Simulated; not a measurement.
## Habitual settings against a tight run: WS2 (P3m1, 9 atoms in the cell)

Self-consistent single point. The cell holds a slab of three WS2 layers with a wide vacuum along c, not a bulk crystal; pressures are taken over the whole cell, vacuum included.

```yaml
crystal:
  lattice:
    - [3.17467, 0.00000, 0.00000]
    - [-1.58734, 2.74935, 0.00000]
    - [0.00000, 0.00000, 28.45804]
  atoms:
    - { symbol: W, position: [0.00000, 0.00000, 0.65929] }
    - { symbol: W, position: [0.66667, 0.33333, 0.88553] }
    - { symbol: W, position: [0.66667, 0.33333, 0.43436] }
    - { symbol: S, position: [0.00000, 0.00000, 0.94019] }
    - { symbol: S, position: [0.00000, 0.00000, 0.48903] }
    - { symbol: S, position: [0.66667, 0.33333, 0.71395] }
    - { symbol: S, position: [0.00000, 0.00000, 0.83085] }
    - { symbol: S, position: [0.00000, 0.00000, 0.37971] }
    - { symbol: S, position: [0.66667, 0.33333, 0.60463] }
```

Computed with PBEsol, PAW files made with PBE (plane waves).

Base settings: basis.ecutwfc = 420 eV; kpoints.mp_grid.grid = 6 6 1; hamiltonian.xc = pbesol; hamiltonian.pseudopotentials = {kind: paw} (the program's default PAW files); scf.occupations.method = fixed.

Tight run (finer mesh or higher cutoff; not a proven limit): basis.ecutwfc: 420 eV → 590 eV; kpoints.mp_grid.grid: 6 6 1 → 9 9 2; scf.convergence.dr2_threshold: default (1e-07 eV) → 1e-09 eV. It gave top of the valence band (on the code's own zero) 5.42 eV; gap on the k-point mesh 1.33 eV; pressure -1.08 GPa; largest force (vector length) 0.043 eV/Å.

Quick runs, as changes from the base:
- A: the base itself
- B: basis.ecutwfc: 420 eV → 250 eV; kpoints.mp_grid.grid: 6 6 1 → 1 1 1; hamiltonian.xc: pbesol → lda [LDA (PW92)]
- C: basis.ecutwfc: 420 eV → 210 eV; kpoints.mp_grid.grid: 6 6 1 → 4 4 4
- D: basis.ecutwfc: 420 eV → 335 eV; kpoints.mp_grid.grid: 6 6 1 → 2 2 2; hamiltonian.xc: pbesol → lda; scf.occupations.method: fixed → fermi_dirac; scf.occupations.width: default → 0.5 eV; scf.convergence.dr2_threshold: default (1e-07 eV) → 0.001 eV [LDA (PW92)]
- E: basis.ecutwfc: 420 eV → 295 eV; kpoints.mp_grid.grid: 6 6 1 → 4 4 4

Energies are extrapolated to zero smearing width, which holds to low order in the width alone.

Dashes: energy of B, D, another energy zero.

† marks runs with another functional, U, potentials or spin treatment: their distance from the tight run is not a convergence error alone.

The count of work is k-points × plane waves × bands × iterations; it is no time. 

Pressures in the table are the program's without its Pulay estimate, at a fixed set of plane waves; the tight run's value above holds the estimate.

The starting cell comes from a database of computed structures (which also holds hypothetical and non-ambient phases and stackings), without a prior relaxation at this level. Its lattice was rescaled by a random factor within 2.5 % of one. Spin-orbit coupling is off.

| run | energy less tight (meV/atom) | pressure less tight (GPa) | largest miss in a force vector (eV/Å) | count of work / tight |
|---|---|---|---|---|
| A | 1.8 | -0.01 | 0.006 | 0.15 |
| B† | – | -0.18 | 3.544 | 0.012 |
| C | 803.3 | -24.21 | 0.190 | 0.097 |
| D† | – | 0.42 | 0.118 | 0.041 |
| E | 10.9 | -1.58 | 0.046 | 0.16 |

Among the runs at the tight run's level, the energy misses run from 1.8 to 803.3 meV/atom.

Left out of this page: 1 run of the series outside the window shown, repeating another row's setting, or not comparable.

Keys are those of the program.
